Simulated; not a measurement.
**Effect of biaxial strain +2.50 %, plane normal [001], relaxed out of plane on GaP**

Take GaP in the zinc blende structure (space group F-43m, No. 216; a = 5.5060 Å) as the base. Axes: x, y, z lie along the cube axes.

Now apply this change: tensile biaxial strain of 2.50 % in the plane normal to [001], as in epitaxy on a mismatched substrate; the out-of-plane cell vector and the atoms relax.

Computed with PBE, without spin-orbit coupling. k-mesh 10×10×10 (Γ-centred); smearing 0.05 eV (Fermi–Dirac).

The space group becomes I-4m2 (No. 119) (base: F-43m (No. 216)) and the shortest interatomic distance grows by 0.0235 Å (2.384 Å → 2.408 Å). The energy increases by 10 meV/atom and the pressure (mean of the normal stresses, compression positive) decreases by 2.05 GPa (0.01 GPa → -2.04 GPa). The band gap falls by 0.395 eV to 1.18 eV and the gap character stays direct at Γ. The electron mass changes from 0.10 mₑ (at Γ) to 0.084 mₑ out of plane, 0.089 mₑ in plane (at Γ) and the hole mass amounts to 0.082 mₑ out of plane, 0.39 mₑ in plane (at Γ). The valence-band top at Γ (three highest levels, from the VBM) changes from 0.00, 0.00, 0.00 eV to 0.00, -0.23, -0.23 eV and the out-of-plane strain amounts to -2.11 %. The ratio −ε⊥/ε∥ comes out as 0.85 and the mean in-plane stress (compression positive) is -3.1 GPa.

Cost of the whole job for the changed cell (relaxation, final SCF and bands): very roughly 20 core-seconds.

Effective masses come from finite differences of ±0.01 Å⁻¹. Stability against distortions was not tested. The real GaP has an indirect gap at ambient pressure; PBE orders its close-lying valleys differently. k-point labels follow each cell's own Brillouin zone.
